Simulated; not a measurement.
Take PbTiO$_{3}$ (space group P4mm, No. 99; a = 3.8604 Å, c = 4.2601 Å) as the base.

Modification: a hydrostatic pressure of 45 GPa.

Levels (PAW): PBEsol (420 eV, no spin-orbit coupling); r2SCAN (500 eV, spin-orbit coupling left out).

The geometry is relaxed with PBEsol.

- PBEsol lowest conduction level above the VBM at special points = Z 1.18 eV; Γ 1.20 eV; X 1.23 eV; R 3.50 eV
- PBEsol pressure = 45.00 GPa
- PBEsol width of the top valence band = 1.91 eV

Question: How does going to r2SCAN change the lowest conduction level above the VBM at special points, pressure and width of the top valence band?

Answer: The lowest conduction level above the VBM at special points becomes Z 1.53 eV; Γ 1.55 eV; X 1.58 eV; R 3.79 eV (PBEsol: Z 1.18 eV; Γ 1.20 eV; X 1.23 eV; R 3.50 eV); the pressure goes up by 5.04 GPa, from 45.00 GPa to 50.04 GPa; the width of the top valence band increases by 0.084 eV, from 1.91 eV to 2.00 eV.

Single points use the geometry relaxed with PBEsol. Their cutoffs differ, which shifts pressures a little. Spin-orbit coupling, missing from the scalar runs, can matter with Pb. The levels and masses belong to the bands next to the band gap. Load acts through the strain it causes; cell and atoms are relaxed under it. Whether these cells are dynamically stable was not tested. Competing high-pressure phases were not computed. The final runs are not spin-polarised.
